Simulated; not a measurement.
**ZrC: energy against strain**

ZrC (rock salt, Fm-3m, 13.051 Å³/atom at rest, cube axes along x, y and z) under a strain ε along a cube axis (axis z), the other axes held. PBE in a plane-wave DFT program (PAW, default set), 420 eV, 21×21×21 Γ-centred mesh, Fermi-Dirac smearing 0.10 eV; ions are relaxed within the symmetry of each cell.

Here s stands for strain and y for E less E0.

```csv
strain (%),E less E0 (meV/atom)
-3.00,?
-1.50,4.43
-1.00,1.93
-0.50,0.47
0.00,0.00
0.50,0.47
1.00,1.82
1.50,4.01
```

The 7 complete rows are fitted with a parabola, y against s. Least squares gives y = 0.000 - 0.1057·s + 1.8752·s². Residuals (row less fit): 0.052, -0.051, -0.052, 0.000, 0.054, 0.050, -0.051; standard error 0.063 (degrees of freedom: 4). Twice the quadratic coefficient over the volume, 2 × 1.8752 meV × 10⁴ × 0.1602 / 13.051 Å³, is the elastic constant C11 = 460 ± 7 GPa.

Question: What does the fit predict for y at s = -3.00, and how far is the calculated value from it?

Answer: y = 0.000 - 0.1057 × (-3.0) + 1.8752 × (-3.0)² = 17.194 meV/atom. The calculation gives 18.73 meV/atom, 1.536 meV/atom above the prediction (8.2 % of the range of y in the table). The row lies outside the fitted rows, so this is an extrapolation. From the scatter of the fitted rows alone, a prediction at this place has a standard error of 0.242 meV/atom, so the miss is 6.3 times that.

One order more, fitted to all 13 runs of the series, follows each within 0.01, so the miss is the next term of a smooth law. In a metal these values are sensitive to mesh and smearing; energies are taken to zero smearing, stresses follow the free energy. Rows are the converged runs of the series near zero and its far end; series whose fitted rows scatter by over a few per cent of the range, as at a crossing or softening among them, aren't shown in this form. Most that stay on the fit to the last digits aren't either.
